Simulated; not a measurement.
## Worked energetics: Si(100)-2x1:H with one OH

System: Si(100)-2x1:H with one OH, 5 layers in a 7.7 x 15.3 Å surface cell, sampled on 2x1x1. Method: PBE-D3(BJ) (plane waves to 420 eV, PAW). The slab states were run without spin polarisation. No Hubbard U. Saddle heights at 0 K without zero-point terms (NEB or saddle search) between ends relaxed from single starting guesses; cell and mesh not converged. A partial Hessian shows a single imaginary mode at the top, within the atoms moved.

The reaction: TiCl4 exchanges a ligand with a surface O-H group and HCl forms.

The adsorption energy of TiCl4 at the start, against the free TiCl4 and the surface before it arrives, is -0.71 eV.

Total energies of the cell in eV (only differences have meaning):

```csv
state,energy (eV)
start,-33213.682
top of the barrier,-33213.213
end,-33213.614
```

Problem. Work out the barrier, the reaction energy, the back barrier, whether reaction or desorption wins, the rate at 523 K and the temperature at which it reaches one per second, for an assumed prefactor of 1e13 per second.

Solution. Barrier = -33213.213 - (-33213.682) = 0.47 eV. Reaction energy = -33213.614 - (-33213.682) = +0.07 eV. Back barrier = -33213.213 - (-33213.614) = 0.40 eV.
Against the free TiCl4 and the slab the top lies at adsorption energy + barrier = -0.71 + 0.47 = -0.24 eV, below the separated reactants, so on energy alone an adsorbed molecule reacts more readily than it leaves.
With equal prefactors, reaction over desorption at 523 K = exp((0.71 - 0.47) / 0.0451) = about 10^2.3; desorption usually has the larger prefactor, which lowers this ratio.
With an assumed prefactor of 1e13 per second, the rate at 523 K (kT = 0.0451 eV) is 1e13 x exp(-0.47 / 0.0451) = about 10^8.5 per second, and it reaches one per second at T = 0.47 / (8.617e-5 x ln 1e13) = about 180 K. A hydrogen atom moves in this step, so zero-point energy and tunnelling, left out here, usually make it faster, above all at low temperature.
